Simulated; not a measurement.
**CaF2 under a change: F interstitial (started 1.89 Å from the nearest host atom), off-centre start**

Consider an 18-atom supercell of CaF2 in the fluorite structure (space group Fm-3m, No. 225; a = 5.421 Å) at its relaxed geometry.

Modification: one F atom is added in an open site, starting 1.89 Å from the nearest host atom, atoms relaxed at fixed cell.

The values are results of PBEsol, spin-orbit coupling left out, not measurements. k-mesh 5×4×5 (Γ-centred); smearing 0.01 eV (Fermi–Dirac).

```yaml
pressure: 2.3 GPa (base 0.0 GPa)
gap_of_the_supercell: 0.23 eV (base 7.25 eV)
largest_displacement_of_a_host_atom_from_its_site_in_the_perfect_cell: 0.17 Å
final_site_of_the_added_atom: 6 Ca at 2.62–2.70 Å (octahedral)
```

CaF2 itself is non-magnetic; the added F atom brings one unpaired electron per cell, and the periodic repeat holds these spins parallel. In so small a cell the defect repeats every few ångströms: this is an ordered compound, not a dilute defect. The added atom started off the centre of the open site and relaxed into the octahedral site, where the cell has inversion symmetry (P-1); another arrangement, such as an F–F pair sharing one site, may lie lower in energy. The defect cell is spin-polarised and ends with 1.0 μB.
